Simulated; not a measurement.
A geometry from early in the relaxation of Li on the 1x1 (100) surface of rock-salt MgO (cut with top plane Mg + O), one in a 1x1 cell, started at the site 'bridge Mg-O (span 2.1 Å)'.

Host crystal: rock-salt MgO, with a band gap (PBE, scalar-relativistic without spin-orbit coupling).

```
CELL_PARAMETERS angstrom
      3.00776     0.00000     0.00000
      0.00000     3.00776     0.00000
      0.00000     0.00000    25.50000
ATOMIC_POSITIONS crystal
  Mg 0.50000 0.50000 0.37584
  O  0.00000 0.00000 0.37390
  Mg 0.00000 0.00000 0.45809
  O  0.50000 0.50000 0.45846
  Mg 0.50000 0.50000 0.54191
  O  0.00000 0.00000 0.54154
  Mg 0.00000 0.00000 0.62416
  O  0.50000 0.50000 0.62610
  Li 0.25000 0.25000 0.72413
```

Set-up: 9 atoms, 6.4 Å thick at the start under the adsorbate (thin: gaps and levels are the slab's own); mesh 6x6x1; 0.01 eV smearing; dipole correction on; one frame; symmetry of the start imposed; spin-polarised, no spin-orbit, no U, no dispersion correction.

Which of the free atoms feel forces over three tenths of the largest in PBE run with an electronic-structure code, and what are they? Held atoms (counted from 1): 1, 2, 3, 4.



```csv
atom,Fx (eV/Å),Fy,Fz
Li9,0.36,0.36,0.30
O8,-0.17,-0.17,-0.16
Mg7,-0.18,-0.18,-0.08
```
